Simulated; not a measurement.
Rock-salt LaN was calculated with PBE-D4 (PAW).

Run with plane-wave cutoff 500 eV, 14×14×14 k mesh, Fermi–Dirac smearing 0.05 eV, scalar-relativistic PAW data made under PBE.

Computed at the level's own relaxed cell.

**Question.** Predict the volume per atom and equilibrium lattice constant a.

**Answer.** 
- volume per atom = 18.25 Å³/atom
- equilibrium lattice constant a = 5.266 Å

The run finds no gap.

Spin–orbit coupling is not included.

Computed values are for the static lattice.

The result took around 14 core-seconds (rough).
